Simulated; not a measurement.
Take AlN in the zinc blende structure (space group F-43m, No. 216; a = 4.403 Å) as the base. Axes: x, y, z lie along the cube axes.

(Cell as relaxed with PBE.)

Levels (PAW): PBE (420 eV, no SOC); r2SCAN (500 eV, no SOC).

Each level relaxes its own structure.

| base | PBE | r2SCAN |
|---|---|---|
| volume per atom | 10.67 Å³ | 10.43 Å³ |
| lattice parameter a | 8.321 bohr | 8.258 bohr |
| band gap | 3.31 eV | 3.94 eV |

It is then changed as follows: a free-standing slab of 6 layers (12 atoms, 2 a layer) is cut normal to [110], with 15 Å of vacuum and the in-plane cell held at bulk.

| quantity | PBE | r2SCAN |
|---|---|---|
| excess energy per area of both faces (slab less bulk energy over the cell's area: twice a surface energy) | 4.45 J/m² | [?] |
| band gap | 2.57 eV | [?] |
| gap character | indirect, k = (0.455, 3/8, 0) in the run's primitive reciprocal basis → Γ | [?] |
| shift of the gap caused by the change | -0.74 eV | [?] |

Question: What does r2SCAN give?

Answer: 
- excess energy per area of both faces (slab less bulk energy over the cell's area: twice a surface energy), r2SCAN: 5.04 J/m²
- band gap, r2SCAN: 3.15 eV
- gap character, r2SCAN: indirect, U → Γ
- shift of the gap caused by the change, r2SCAN: -0.79 eV

PBE's excess energy per area of both faces lies 0.59 J/m² below r2SCAN's; PBE's band gap lies 0.58 eV below r2SCAN's; they disagree on the gap character; PBE's shift of the gap caused by the change lies 0.05 eV above r2SCAN's. Neither level is exact; r2SCAN is the comparison here, not a measurement.

Slab and bulk use different k-meshes, which limits the precision of the excess energy. No phonon test of stability was made. This is not the structure that AlN has at room temperature and ambient pressure. k-point labels follow each cell's own Brillouin zone.
